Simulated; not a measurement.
PbTiO3: pressure series

The reference is PbTiO3 in the cubic perovskite structure (space group Pm-3m, No. 221).

Space group Pm-3m (No. 221); a = 3.9665 Å, b = 3.9665 Å, c = 3.9665 Å, α = 90.00°, β = 90.00°, γ = 90.00°

```tsv
atom	site	symmetry	x	y	z
Pb	1a	m-3m	0.0000	0.0000	0.0000
Ti	1b	m-3m	0.5000	0.5000	0.5000
O	3c	4/mm.m	0.0000	0.5000	0.5000
```

Cell and atoms are relaxed at each pressure.

Computed with Kohn–Sham DFT with the PBE functional, run with PAW and 420 eV plane waves, no spin-orbit coupling, earlier PAW set.

Candidates:
(a) pressure 18 GPa
(b) pressure −2 GPa
(c) pressure 30 GPa
(d) pressure 1.8 GPa
(e) pressure 4.2 GPa

For the base:

- Width of the top valence band = 1.20 eV

Task: Order them by width of the top valence band, highest first.

Result: (c) pressure 30 GPa (1.64 eV), (a) pressure 18 GPa (1.48 eV), (e) pressure 4.2 GPa (1.27 eV), (d) pressure 1.8 GPa (1.23 eV), (b) pressure −2 GPa (1.16 eV)

Spin-orbit coupling, missing from the scalar runs, can matter with Pb. The levels and masses belong to the bands next to the band gap. Load acts through the strain it causes; cell and atoms are relaxed under it. No phonon test of stability was made. Competing high-pressure phases were not computed. The final runs are not spin-polarised. Many cubic perovskites are stable only at high temperature; tilts and polar distortions were not tested. This is not the structure that PbTiO3 has at room temperature and ambient pressure.
